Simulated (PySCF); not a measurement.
PySCF 2.14.0, B3LYP/def2-svp, df: Mg(NMe2)(Cp) (C[N](C)[Mg+].c1cc[cH-]c1), 20 atoms. The geometry is a generated start, not checked to be a minimum at this level.

task: energy
method: b3lyp
basis: def2-svp
two-electron scheme: density fitting
mol.max_memory: 3000 MB
mf.max_cycle: 100
mf.conv_tol: 1e-09 (default)
mf.grids.level: 3 (default)
basis functions: 185
grid points: 239200

```xyz
20

Mg    -0.3047    -0.0844     0.0205
N      0.6472     0.6726     1.4524
C      1.0520     2.0592     1.4052
C      1.5911    -0.1089     2.2169
H      1.1395     2.4449     2.4327
H      2.0284     2.2064     0.9117
H      0.3014     2.6468     0.8752
H      2.6039    -0.1059     1.7825
H      1.6652     0.3083     3.2330
H      1.2449    -1.1418     2.2920
C     -0.5279    -1.8626    -1.4465
C     -0.1334    -0.7368    -2.1969
C     -1.1683     0.2154    -2.1270
C     -2.2005    -0.3207    -1.3368
C     -1.8065    -1.6026    -0.9153
H     -0.0204    -2.8177    -1.4266
H      0.7325    -0.6815    -2.8447
H     -1.2253     1.1249    -2.7103
H     -3.1834     0.1106    -1.2034
H     -2.4356    -2.3262    -0.4145
```

With the defaults (mf.init_guess = minao, mf.DIIS = CDIIS, mf.diis = true, mf.diis_damp = 0, mf.level_shift = 0, mf.diis_space = 8) it converges in 12 Fock builds. One run each on 2 threads, 1 BLAS thread, with these changes:
- mf.level_shift = 0.3 Hartree
- mf.init_guess = 1e
- mf.DIIS = EDIIS
- mf.diis_space = 20
- mf.diis_space = 5
- mf.level_shift = 1 Hartree
- mf.diis_damp = 0.3
- mf.init_guess = mod_huckel
- mf.diis = false

Question: Which of these changes keep the SCF from converging, or lead it to another solution?

Answer: No convergence: mf.init_guess = 1e; mf.DIIS = EDIIS; mf.diis = false (the run ends without SCF convergence in 100 cycles). The rest reach the solution of the defaults.

| setting | Fock builds | end |
|---|---|---|
| the defaults | 12 | same solution |
| mf.diis_damp = 0.3 | 12 | same solution |
| mf.diis_space = 20 | 12 | same solution |
| mf.diis_space = 5 | 13 | same solution |
| mf.init_guess = mod_huckel | 17 | same solution |
| mf.level_shift = 0.3 Hartree | 20 | same solution |
| mf.level_shift = 1 Hartree | 47 | same solution |
| mf.init_guess = 1e | 101 | no convergence |
| mf.DIIS = EDIIS | 101 | no convergence |
| mf.diis = false | 101 | no convergence |
